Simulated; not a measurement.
Band offset of SrTiO3/PbTiO3 (001) on KTaO3 by the potential line-up, from a (001) superlattice of 4 unit cells of SrTiO3 and 4 of PbTiO3 (both in the cubic perovskite type), in-plane lattice that of KTaO3; the first cation plane of PbTiO3 is replaced by that of SrTiO3, so both interfaces are alike; the cell holds Sr5O24Ti8Pb3 (PbTiO3 held in this type, which need not be the stable form; untilted and non-polar, as the cell's symmetry holds it, where a distortion can lie lower). Offsets are the edge of PbTiO3 less that of SrTiO3.

Values marked by level come from PBE (plane waves to 420 eV, PAW); HSE06 (plane waves to 420 eV, PAW). Geometries and values that name no level are of the first. Scalar-relativistic, without spin–orbit coupling; the runs are not spin-polarised; with elements this heavy it can move edges by tenths of an eV. Its k-point mesh 6×6×1, Fermi–Dirac width 0.01 eV. HSE06 ran on meshes of its own (5×5×5); its edges and gaps are taken over the mesh and over extra points off it, mostly where PBE has its edges.

```json
[
 {"quantity (eV)": "valence edge over the bulk's mean potential (HSE06)", "SrTiO3": "4.539", "PbTiO3": "4.205"},
 {"quantity (eV)": "conduction edge over the same (HSE06)", "SrTiO3": "7.699", "PbTiO3": "6.875"}
]
```

In the superlattice the mean electrostatic potential energy in PbTiO3 lies +0.894 eV against that in SrTiO3 (PBE).

**Question.** Work out the offsets.

**Answer.** Valence: 4.205 − (4.539) + (+0.894) = +0.56 eV. Conduction: 6.875 − (7.699) + (+0.894) = +0.07 eV.
